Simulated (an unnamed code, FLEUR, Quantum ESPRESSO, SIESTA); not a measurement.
One structure in several programs: I (Cmce, 4 atoms in the cell)

Self-consistent single point.

```
I
1.0
    2.39500    -3.63500     0.00000
    2.39500     3.63500     0.00000
    0.00000     0.00000     9.79000
I
4
Cartesian
  4.05234   0.00000   8.64457
  3.13266   0.00000   3.74957
  1.65734   0.00000   6.04043
  0.73766   0.00000   1.14543
```

Shared settings, as the unnamed code writes them: kpoints.mp_grid.grid = 3 3 2; magnetization.spin_orbit = true; scf.occupations.method = fermi_dirac; scf.occupations.width = 0.02 eV. Potentials and cutoffs stand in the table.

```csv
code,model,pressure (GPa),largest force (eV/Å),gap on the mesh (eV),cutoff
unnamed code,"PBE with spin-orbit coupling, default PAW files",1.34,0.631,1.088,default
Quantum ESPRESSO,"PBE, spin-orbit coupling, PseudoDojo fully relativistic norm-conserving (PBE) pseudopotentials",1.25,0.598,1.068,70 Ry
SIESTA,"GGA PBE with spin-orbit coupling, numerical atomic orbitals DZP, PseudoDojo PBE fully relativistic norm-conserving potentials (rewritten from UPF to PSML)",–,1.160,0.971,grid 400 Ry
FLEUR,"PBE, all-electron FLAPW (FLEUR), scalar-relativistic valence with spin-orbit coupling in second variation",–,–,1.108,Kmax 4.2 1/bohr
```

A dash marks a value that a program does not give, or that is left out as unsure.

Gaps are read on the mesh.

The spread over the programs that give each value: pressure within 0.09 GPa; largest force within 0.562 eV/Å; gap on the mesh within 0.137 eV.

SIESTA uses small atom-centred bases, whose incompleteness enters pressures, forces and empty levels differently from a plane-wave cutoff. FLEUR treats all electrons, but the usual bases taken here (sphere radii, linearisation, local orbitals, empty states) were not tested for convergence, so the values are no reference for the others. In the force vectors, SIESTA (by 0.547) lies more than 0.08 eV/Å from the median of the plane-wave programs.

The starting cell has typed, rounded lattice constants, without a prior relaxation at this level.

Left out of this page: ABINIT and Elk (with a known weakness of the program).

Keys are those of the unnamed code.
